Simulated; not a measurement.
## wurtzite GaN: the defect Ga vacancy + 1 H

All values below come from PBE, PAW (plane waves to 420 eV). A 3×2×2 supercell of 96 sites was used; the energies come from a 2×2×2 shifted sampling of its zone. Sites at the start: the Ga site; 1 H on the vacancy's neighbours. Charged cells carry a point-charge image correction with potential alignment at far atoms. Dielectric constants: PBE linear response of the host. Host gap at this level: 1.71 eV. A cell of this size leaves errors of a few tenths of an eV. PBE underestimates the host's gap, which shifts levels and can delocalise carriers. Spin–orbit coupling is left out. Each state is the lowest found from its start. The neutral defect has two holes but was run only without spin polarisation; a triplet, with the two spins parallel, wasn't tried. If it lies lower, E_f at charge 0 falls and ε(0/−1) rises, so the values here are an upper bound for the first and a lower bound for the second in this respect.

Formation energies E_f are given with the Fermi level at the valence-band maximum. Chemical conditions: Ga-rich (Δμ(Ga) = 0.00 eV, Δμ(H) = -0.041 eV, bounded by NH3 molecule; only phases computed here count, gases as isolated molecules at 0 K); N-rich (Δμ(Ga) = -0.88 eV, Δμ(H) = -0.34 eV, bounded by NH3 molecule; only phases computed here count, gases as isolated molecules at 0 K). Reference phases: Ga: alpha gallium, H: H2 molecule in a box.

```json
[
 {"charge": "+1*", "moment (μB)": "3.0", "largest move off a lattice site (Å)": "0.24", "image correction with alignment (eV)": "–", "E_f, Ga-rich (eV)": "–", "E_f, N-rich (eV)": "–"},
 {"charge": "0", "moment (μB)": "not spin-polarised", "largest move off a lattice site (Å)": "0.19", "image correction with alignment (eV)": "0.00", "E_f, Ga-rich (eV)": "4.91", "E_f, N-rich (eV)": "4.32"},
 {"charge": "−1", "moment (μB)": "1.0", "largest move off a lattice site (Å)": "0.17", "image correction with alignment (eV)": "0.39", "E_f, Ga-rich (eV)": "5.20", "E_f, N-rich (eV)": "4.61"},
 {"charge": "−2", "moment (μB)": "not spin-polarised", "largest move off a lattice site (Å)": "0.12", "image correction with alignment (eV)": "1.12", "E_f, Ga-rich (eV)": "6.47", "E_f, N-rich (eV)": "5.88"}
]
```

* At this level the carrier isn't localised at the defect: at charge +1 holes occupy the valence band. Such a state is shallow or no state of the defect, and this cell gives it no level.

Starting moments that weren't kept: charge +1 began with 1 μB and ended with 3.0.

Transition levels above the valence-band maximum: ε(0/−1) = 0.29 eV; ε(−1/−2) = 1.27 eV. On the lower envelope of the bound states, inside the gap: (0/−1) at 0.29 eV; (−1/−2) at 1.27 eV.

Flagged in the runs: a host whose relaxation on this sampling wasn't shown to rest.
